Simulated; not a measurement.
Single solute atoms on Al sites of fcc Al, each beside a vacancy: the barrier for the solute to jump into the vacancy, counted from the relaxed pair on adjacent sites of that sublattice. PBE (plane waves to 420 eV, PAW), climbing-image NEB, 32 sites, 5×5×5 shifted, energies as single points at geometries from a coarser mesh; static nuclei, fixed cell, no finite-size correction. This jump alone does not carry the solute far: the vacancy must also move round it. All rows are spin-restricted. Spin-orbit coupling is left out.

The jump length is the distance between the solute's relaxed places before and after the jump, so it follows from relaxing the pair, without the band.

```json
[
 {"Row": "1", "Solute": "Ru", "Jump length x (Å)": "3.25", "Barrier y (eV)": "1.79"},
 {"Row": "2", "Solute": "In", "Jump length x (Å)": "2.33", "Barrier y (eV)": "0.24"},
 {"Row": "3", "Solute": "Rh", "Jump length x (Å)": "3.21", "Barrier y (eV)": "1.20"},
 {"Row": "4", "Solute": "Pd", "Jump length x (Å)": "3.07", "Barrier y (eV)": "0.82"},
 {"Row": "5", "Solute": "W", "Jump length x (Å)": "3.13", "Barrier y (eV)": "2.06"},
 {"Row": "6", "Solute": "Ag", "Jump length x (Å)": "2.67", "Barrier y (eV)": "0.43"},
 {"Row": "7", "Solute": "Au", "Jump length x (Å)": "2.71", "Barrier y (eV)": "?"}
]
```

Task: Fit a straight line of barrier against jump length to rows 1 to 6, predict row 7, and compare with the computed barrier.

Result: Means: x̄ = 2.943 Å, ȳ = 1.090 eV. Sums of products of deviations: Sxx = 0.6669 Å², Sxy = 1.0926 eV Å, Syy = 2.6740 eV². Slope: Sxy/Sxx = 1.64 eV/Å; r² = Sxy²/(Sxx Syy) = 0.67; scatter about the line: √[(Syy − Sxy²/Sxx)/(6 − 2)] = 0.47 eV. Row 7: 1.090 + 1.64 × (2.71 − 2.943) ≈ 0.71 eV. The computed barrier is 0.44 eV, -0.27 eV from the line, within the scatter; the mean ȳ alone misses it by 0.65 eV.
